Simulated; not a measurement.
BP (Imm2): band-edge transport data

Consider the following.

```yaml
crystal:
  lattice:
    - [0.03974, 2.29843, 2.24191]
    - [2.29843, 0.03974, 2.24191]
    - [2.33817, 2.33817, 0.00000]
  atoms:
    - { symbol: B, position: [0.00148, 0.00148, 0.99852] }
    - { symbol: P, position: [0.24852, 0.24852, 0.25148] }
```

Method: r2SCAN with spin-orbit coupling, rigid bands (plane waves, PAW). Condition of this run: uniaxial stress along [110] of -12 GPa (compression positive) (the target of the relaxation). Cell: cell and atoms relaxed with PBEsol, then loaded as said.

band gap: 0.94 eV
electron conductivity mass (300 K, dilute): 0.24 (x), 0.24 (y), 4.0 (z) mₑ
hole conductivity mass (300 K, dilute): 0.31 (x), 0.31 (y), 0.45 (z) mₑ
effective density of states N_c (300 K): 2.5e19 cm⁻³
effective density of states N_v (300 K): 4.9e18 cm⁻³
density-of-states mass, electrons: 0.98 mₑ
density-of-states mass, holes: 0.34 mₑ
Seebeck coefficient, n-type 1e19 cm⁻³, 300 K: -284 μV/K
best n-type power factor at 300 K for τ = 10 fs (best of x, y and z; densities from 1e16 to 1e21 cm⁻³ tried, whether or not they can be reached): 11.7 μW/(cm·K²) at 3e19 cm⁻³
Seebeck coefficient, p-type 1e19 cm⁻³, 300 K: 212 μV/K
best p-type power factor at 300 K for τ = 10 fs (best of x, y and z; densities from 1e16 to 1e21 cm⁻³ tried, whether or not they can be reached): 8.5 μW/(cm·K²) at 3e20 cm⁻³

x, y and z are the Cartesian axes, and the conductivity masses come from the diagonal elements of the conductivity tensor. Under this stress the tensor also has an xy element, so transport along [110] and [1-10] differs although x and y are equal.

Rigid bands; masses and Seebeck coefficients take one relaxation time τ for all states and one kind of carrier; polarons and phonon drag are left out. Geometry: cell and atoms relaxed with PBEsol.
